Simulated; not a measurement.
Cell and atoms of liquid or glassy (it is in mid-quench) Si20B4O46: The frame is taken from the quench, at a set temperature of 1350 K (mean kinetic temperature of the ramp that ends there 1539 K), run with the CHGNet potential and a short-range wall. O atoms were pushed apart under 1.9 Å during the dynamics, to hinder bonds among them. The volume is set by the preparation, not predicted. It is a model cell: composition and starting density were chosen by hand, and all elements were melted together. The stretch lasted under a few ps.

```
CELL_PARAMETERS angstrom
     10.10487     0.00000     0.00000
      0.00000    10.10487     0.00000
      0.00000     0.00000    10.10487
ATOMIC_POSITIONS crystal
  Si 0.19360 0.04468 0.90723
  Si 0.66905 0.25478 0.50659
  Si 0.44884 0.00911 0.71377
  Si 0.55963 0.71574 0.41282
  Si 0.24707 0.00383 0.21493
  Si 0.39279 0.15351 0.44723
  Si 0.03015 0.55609 0.33523
  Si 0.46154 0.70079 0.68976
  Si 0.66799 0.42785 0.01458
  Si 0.48752 0.62604 0.09566
  Si 0.18235 0.37777 0.54532
  Si 0.75364 0.63820 0.83937
  Si 0.82807 0.35924 0.26702
  Si 0.82242 0.69793 0.54034
  Si 0.73424 0.95485 0.45494
  Si 0.22627 0.71313 0.14202
  Si 0.78859 0.26310 0.79121
  Si 0.20760 0.57284 0.77597
  Si 0.07733 0.32817 0.81832
  Si 0.94768 0.07343 0.25621
  B  0.74641 0.98294 0.07761
  B  0.11266 0.79040 0.89241
  B  0.68402 0.06797 0.86428
  B  0.66456 0.80646 0.00653
  O  0.08133 0.68678 0.80580
  O  0.71970 0.09709 0.50790
  O  0.71415 0.35434 0.15107
  O  0.54666 0.73088 0.01470
  O  0.58619 0.61988 0.76828
  O  0.26752 0.49284 0.64241
  O  0.25356 0.26143 0.46241
  O  0.09785 0.20001 0.90650
  O  0.32647 0.61283 0.08532
  O  0.34008 0.09094 0.31572
  O  0.60216 0.88393 0.39358
  O  0.92893 0.23613 0.28564
  O  0.51555 0.65708 0.25639
  O  0.08216 0.45706 0.45037
  O  0.16445 0.44765 0.87582
  O  0.32575 0.69223 0.79082
  O  0.25709 0.05722 0.05959
  O  0.92379 0.48277 0.22512
  O  0.52865 0.25661 0.46136
  O  0.67963 0.29990 0.90588
  O  0.44607 0.68497 0.53059
  O  0.85520 0.65933 0.72033
  O  0.76514 0.54584 0.96842
  O  0.91558 0.35014 0.82923
  O  0.15226 0.76668 0.01830
  O  0.10076 0.06196 0.23190
  O  0.41390 0.04530 0.55727
  O  0.28258 0.85172 0.20361
  O  0.81779 0.84999 0.57470
  O  0.67174 0.62055 0.49509
  O  0.51055 0.47484 0.04662
  O  0.30753 0.03572 0.79821
  O  0.13195 0.65986 0.26617
  O  0.49314 0.85241 0.69930
  O  0.75579 0.35004 0.40646
  O  0.87019 0.03335 0.12161
  O  0.73781 0.79493 0.89325
  O  0.71952 0.85351 0.12368
  O  0.81056 0.09757 0.83689
  O  0.07582 0.92606 0.88948
  O  0.66463 0.02088 0.98851
  O  0.74316 0.28720 0.64862
  O  0.07926 0.29135 0.65585
  O  0.57031 0.08605 0.81235
  O  0.92335 0.65208 0.41676
  O  0.88619 0.98104 0.36808
```

The numbers are results of PBE, scalar-relativistic without spin-orbit coupling (plane waves to 420 eV, PAW), not measurements. Sampling: the zone centre alone; Fermi-Dirac width 0.1 eV; no spin polarisation.

Question: What static pressure (without the ions' kinetic part) does the frame have on this sampling and cutoff?

Answer: -0.09 GPa

Question: Which atoms bear the largest forces, and how large is the r.m.s. force component?

Answer: O68 (9.17 eV/Å along [-0.72, -0.05, -0.69]), Si2 (8.26 eV/Å along [0.99, -0.02, 0.14]), Si10 (7.93 eV/Å along [-0.46, -0.59, 0.66]), O43 (7.54 eV/Å along [-0.97, -0.11, -0.22]), O28 (7.49 eV/Å along [0.42, 0.76, -0.50]), B21 (6.87 eV/Å along [0.76, -0.26, 0.59]), Si15 (6.11 eV/Å along [0.92, -0.40, -0.05]), Si12 (5.51 eV/Å along [-0.65, 0.55, -0.53]). The r.m.s. component is 2.12 eV/Å.
